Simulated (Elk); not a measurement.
Elk run on Bi2Pd (I4/mmm, 3 atoms in the cell): self-consistent single point.

Computed with PBEsol, all-electron FP-LAPW, Elk's shipped species files, LAPW+lo basis (Elk 10.2.4).

The change in words: lattice scaled by 0.98. Reference geometry:
```yaml
crystal:
  lattice:
    - [-1.69334, 1.69334, 6.62347]
    - [1.69334, -1.69334, 6.62347]
    - [1.69334, 1.69334, -6.62347]
  atoms:
    - { symbol: Bi, position: [0.63232, 0.63232, 0.00000] }
    - { symbol: Bi, position: [0.36768, 0.36768, 0.00000] }
    - { symbol: Pd, position: [0.00000, 0.00000, 0.00000] }
```

Reference input (self-consistent single point, DFT, PBEsol, all-electron FP-LAPW, Elk's shipped species files, LAPW+lo basis): xctype = 22; rgkmax = 8; stype = 3; swidth = 0.00367493 Ha; ngridk = 9 9 9; gmaxvr = 14 1/bohr; nxoapwlo = 1; rmtscf = 0.98. This run's input differs from it in these lines:

```diff
@@ -25,5 +25,5 @@
 avec
-   -3.1999488359    3.1999488359   12.5165442947
-    3.1999488359   -3.1999488359   12.5165442947
-    3.1999488359    3.1999488359  -12.5165442947
+   -3.1359494812    3.1359494812   12.2662141647
+    3.1359494812   -3.1359494812   12.2662141647
+    3.1359494812    3.1359494812  -12.2662141647
```

Output, abridged:

```
│ Self-consistent loop started │
│ Loop number : 1 │
 total energy                :     -48198.2344030
│ Loop number : 2 │
 total energy                :     -48199.5939828
RMS change in Kohn-Sham potential (target) :   0.3591366018     (  0.1000000000E-05)
Absolute change in total energy (target)   :    1.359579758     (  0.1000000000E-03)
│ Loop number : 3 │
 total energy                :     -48201.6593394
RMS change in Kohn-Sham potential (target) :   0.3042093903     (  0.1000000000E-05)
Absolute change in total energy (target)   :    2.405251574     (  0.1000000000E-03)
│ Loop number : 4 │
   [... lines left out ...]
Absolute change in total energy (target)   :   0.1484168206E-02 (  0.1000000000E-03)
│ Loop number : 16 │
 total energy                :     -48196.5110913
RMS change in Kohn-Sham potential (target) :   0.5679324072E-06 (  0.1000000000E-05)
Absolute change in total energy (target)   :   0.4325158588E-03 (  0.1000000000E-03)
│ Loop number : 17 │
 total energy                :     -48196.5110630
RMS change in Kohn-Sham potential (target) :   0.3396703881E-06 (  0.1000000000E-05)
Absolute change in total energy (target)   :   0.7987145364E-04 (  0.1000000000E-03)
Convergence targets achieved

│ Loop number : 18 │

Energies :
 Fermi                       :     0.319924033877
 total energy                :     -48196.5110714

Density of states at Fermi energy :    35.67461330
 (states/Hartree/unit cell)

Estimated indirect band gap :   0.1757293601E-02
 from k-point     64 to k-point     25
Estimated direct band gap   :   0.8074953956E-02
 at k-point     22

Charges :
 core                        :    164.0000000
 valence                     :    48.00000000
 interstitial                :    4.721679455
 muffin-tins (core leakage)
  species :    1 (Bi)
   atom    1                 :    81.11686873     (  0.9028516335E-03)
   atom    2                 :    81.11686873     (  0.9028516335E-03)
  species :    2 (Pd)
   atom    1                 :    45.04458309     (  0.6291731580E-08)
 total in muffin-tins        :    207.2783205
 total calculated charge     :    212.0049429
 total charge                :    212.0000000
 error                       :   0.4942931765E-02

│ Self-consistent loop stopped │
```

The run converged in 18 iterations. The count includes the last loop, which Elk runs after its targets are met. Against the reference run the free energy falls by 2.4 meV/atom.

The starting cell comes from a database of computed structures (which also holds hypothetical and non-ambient phases and stackings), without a prior relaxation at this level. For this run, on top of that: lattice scaled by 0.98. Spin-orbit coupling is off. Spin polarisation is off. Values depend on the basis (sphere radii, cutoffs, local orbitals), which need not be converged. The log's line on a gap gives a spacing of levels on this mesh, which the program prints for metals too.
